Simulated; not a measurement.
hcp Ru: the defect Ta on the Ru site

The numbers are results of PBE, PAW (plane waves to 420 eV), not measurements. Details: 48-site cell; 4×4×4 shifted k-points; start: the Ru site; no spin–orbit coupling; not converged in cell size; the relaxation kept the symmetry of the starting site; flagged in the runs: a host that isn't quite at rest in this cell.

Neighbours after relaxation, in Å: of the Ta atom: Ru 2.69, Ru 2.69, Ru 2.69, Ru 2.69, Ru 2.70, Ru 2.70, Ru 2.74, Ru 2.74 (the shell may go on).

Formation energies E_f are those of the neutral cell. Chemical conditions: impurity bounded by its compound with the host (Δμ(Ru) = 0.00 eV, Δμ(Ta) = -0.62 eV, bounded by TaRu (P4/mmm); only phases computed here count, gases as isolated molecules at 0 K). Reference phases: Ru: hcp Ru, Ta: bcc Ta.

| charge | moment (μB) | largest move off a lattice site (Å) | E_f, impurity bounded by its compound with the host (eV) |
|---|---|---|---|
| 0 | not spin-polarised | 0.04 | -0.04 |

Flagged in the runs: a host that isn't quite at rest in this cell.

All states together cost around 18 core-minutes (rough).
